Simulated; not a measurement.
A structure of Cu-slab on TiC(111), Ti-ended-slab (a run towards one local minimum of the spacing) (layers strained to one cell) off equilibrium:

```xyz
37
Lattice="5.3048 0.0000 0.0000 -2.6524 4.5941 0.0000 0.0000 0.0000 34.1250" Properties=species:S:1:pos:R:3 pbc="T T T"
Ti     0.8841     1.5314     9.0000
Ti     0.8841     4.5941     9.0000
Ti    -1.7683     3.0627     9.0000
C     -0.8841     4.5941    10.2442
C      1.7683     3.0627    10.2442
C     -0.8841     1.5314    10.2442
Ti     0.0000     0.0000    11.4884
Ti     0.0000     3.0627    11.4884
Ti     2.6524     1.5314    11.4884
C      0.8841     1.5314    12.7326
C      0.8841     4.5941    12.7326
C     -1.7683     3.0627    12.7326
Ti    -0.8841     4.5941    13.9768
Ti     1.7683     3.0627    13.9768
Ti    -0.8841     1.5314    13.9768
C      0.0000     0.0000    15.2210
C      0.0000     3.0627    15.2210
C      2.6524     1.5314    15.2210
Ti     0.8841     1.5314    16.4652
Ti     0.8841     4.5941    16.4652
Ti    -1.7683     3.0627    16.4652
Cu     1.3262     0.7657    18.9415
Cu     0.0000     3.0627    18.9415
Cu     3.9786     0.7657    18.9415
Cu     2.6524     3.0627    18.9415
Cu    -1.3262     3.8284    21.0027
Cu     0.0000     1.5314    21.0027
Cu     1.3262     3.8284    21.0027
Cu     2.6524     1.5314    21.0027
Cu     0.0000     0.0000    23.0638
Cu    -1.3262     2.2971    23.0638
Cu     2.6524     0.0000    23.0638
Cu     1.3262     2.2971    23.0638
Cu     1.3262     0.7657    25.1249
Cu     0.0000     3.0627    25.1249
Cu     3.9786     0.7657    25.1249
Cu     2.6524     3.0627    25.1249
```

These are PBE+D3(BJ) (plane waves to 420 eV, PAW) values and carry that method's errors. Spin–orbit coupling is left out; the runs are not spin-polarised. Its k-point mesh 7×7×1, Fermi–Dirac width 0.05 eV. A dipole correction is on.

Problem. What forces act on the atoms (eV/Å, in the order given)?

Solution. 
```json
[
 {"atom": "Ti1", "Fx": "-0.002", "Fy": "0.003", "Fz": "2.027"},
 {"atom": "Ti2", "Fx": "-0.002", "Fy": "-0.003", "Fz": "2.027"},
 {"atom": "Ti3", "Fx": "0.004", "Fy": "0.000", "Fz": "2.027"},
 {"atom": "C4", "Fx": "0.002", "Fy": "-0.004", "Fz": "-2.081"},
 {"atom": "C5", "Fx": "-0.004", "Fy": "0.000", "Fz": "-2.081"},
 {"atom": "C6", "Fx": "0.002", "Fy": "0.004", "Fz": "-2.081"},
 {"atom": "Ti7", "Fx": "0.000", "Fy": "0.000", "Fz": "0.808"},
 {"atom": "Ti8", "Fx": "0.000", "Fy": "0.000", "Fz": "0.793"},
 {"atom": "Ti9", "Fx": "0.000", "Fy": "0.000", "Fz": "0.809"},
 {"atom": "C10", "Fx": "0.001", "Fy": "0.000", "Fz": "0.053"},
 {"atom": "C11", "Fx": "0.000", "Fy": "0.001", "Fz": "0.053"},
 {"atom": "C12", "Fx": "0.000", "Fy": "-0.001", "Fz": "0.053"},
 {"atom": "Ti13", "Fx": "0.009", "Fy": "-0.020", "Fz": "-0.754"},
 {"atom": "Ti14", "Fx": "-0.021", "Fy": "0.003", "Fz": "-0.754"},
 {"atom": "Ti15", "Fx": "0.013", "Fy": "0.017", "Fz": "-0.754"},
 {"atom": "C16", "Fx": "0.000", "Fy": "0.000", "Fz": "2.166"},
 {"atom": "C17", "Fx": "0.000", "Fy": "0.000", "Fz": "2.034"},
 {"atom": "C18", "Fx": "0.000", "Fy": "0.000", "Fz": "2.169"},
 {"atom": "Ti19", "Fx": "-0.157", "Fy": "0.275", "Fz": "-1.351"},
 {"atom": "Ti20", "Fx": "-0.160", "Fy": "-0.273", "Fz": "-1.351"},
 {"atom": "Ti21", "Fx": "0.317", "Fy": "-0.002", "Fz": "-1.351"},
 {"atom": "Cu22", "Fx": "0.214", "Fy": "-0.352", "Fz": "-0.281"},
 {"atom": "Cu23", "Fx": "0.000", "Fy": "0.000", "Fz": "-0.608"},
 {"atom": "Cu24", "Fx": "0.198", "Fy": "0.361", "Fz": "-0.281"},
 {"atom": "Cu25", "Fx": "-0.412", "Fy": "-0.009", "Fz": "-0.281"},
 {"atom": "Cu26", "Fx": "0.024", "Fy": "-0.017", "Fz": "0.132"},
 {"atom": "Cu27", "Fx": "0.003", "Fy": "0.029", "Fz": "0.132"},
 {"atom": "Cu28", "Fx": "-0.027", "Fy": "-0.012", "Fz": "0.132"},
 {"atom": "Cu29", "Fx": "0.000", "Fy": "0.000", "Fz": "0.098"},
 {"atom": "Cu30", "Fx": "0.000", "Fy": "0.000", "Fz": "-0.026"},
 {"atom": "Cu31", "Fx": "-0.013", "Fy": "0.023", "Fz": "-0.033"},
 {"atom": "Cu32", "Fx": "0.027", "Fy": "0.000", "Fz": "-0.033"},
 {"atom": "Cu33", "Fx": "-0.014", "Fy": "-0.023", "Fz": "-0.033"},
 {"atom": "Cu34", "Fx": "-0.012", "Fy": "0.006", "Fz": "-0.346"},
 {"atom": "Cu35", "Fx": "0.000", "Fy": "0.000", "Fz": "-0.346"},
 {"atom": "Cu36", "Fx": "0.001", "Fy": "-0.014", "Fz": "-0.346"},
 {"atom": "Cu37", "Fx": "0.011", "Fy": "0.008", "Fz": "-0.346"}
]
```
